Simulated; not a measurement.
Take Au in the fcc (Cu type) structure (space group Fm-3m, No. 225; a = 4.158 Å; relaxed with 0.1 eV smearing) as the base. Axes: x, y, z lie along the cube axes.

Computed with PBE, PAW, 420 eV (spin-orbit coupling left out), earlier PAW set.

Perturbation: the cell is compressed by 2.17 % along x with no lateral relaxation, atoms relaxed at fixed cell.

Problem. Predict the stress tensor and what it implies for the stiffness.

Solution. Stress of the strained cell less that of the base (GPa, compression positive):
```
    3.5     0.0     0.0
    0.0     3.2     0.0
    0.0     0.0     3.2
```

Then −Δσ_ii/ε with ε = -0.0217 gives secant stiffness values (nonlinear terms included at this strain): C11 ≈ 163 GPa, C12 ≈ 146 GPa and C13 ≈ 146 GPa.

As a check, the harmonic strain energy −½ V₀ Δσ:ε is 4.3 meV/atom; the computed energy rise is 4.2 meV/atom.

Stability against distortions was not tested.
